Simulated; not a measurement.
## O on the 1x1 (001) surface of tetragonal MoSi2 (cut with top plane Si), one in a 2x2 cell, started at the site 'bridge Si-Si (span 3.2 Å)'

Host crystal: tetragonal MoSi2, a metal or without a clear band gap (PBE).

The numbers are results of r2SCAN, at the PBE geometry (plane waves to 500 eV, PAW), not measurements.

Slab: 25 atoms, 6.3 Å thick at the start under the adsorbate (thin: gaps and levels are the slab's own); k 5x5x1, smearing 0.1 eV, dipole-corrected; single point; on the structure that PBE left under its start's symmetry; no spin, no spin-orbit, no U, no dispersion correction. At the end it is bonded to 2 Si. In PBE it is, or lies within 0.03 eV of, the lowest of the starts that converged; the order may differ at this level.

```
Quantity                                                                                                                   Value
--------------------------------------------------------------------------------------  ----------------------------------------
adsorption energy against ½ O2(g) at the same level                                                                     -2.75 eV
work function of the top face                                                                                            4.88 eV
change of the work function                                                                                              0.32 eV
change of the step from the bottom to the top vacuum level, against the clean slab                                       0.34 eV
height of the binding atom over the mean of the host atoms within 0.3 Å of the top one                                   1.175 Å
nearest host atoms of the binding atom                                                  Si at 1.77 Å, Si at 1.77 Å, Mo at 3.03 Å
cost                                                                                               around 3 core-minutes (rough)
```

A negative adsorption energy means that the adsorbate is more stable on the surface than in its reference.
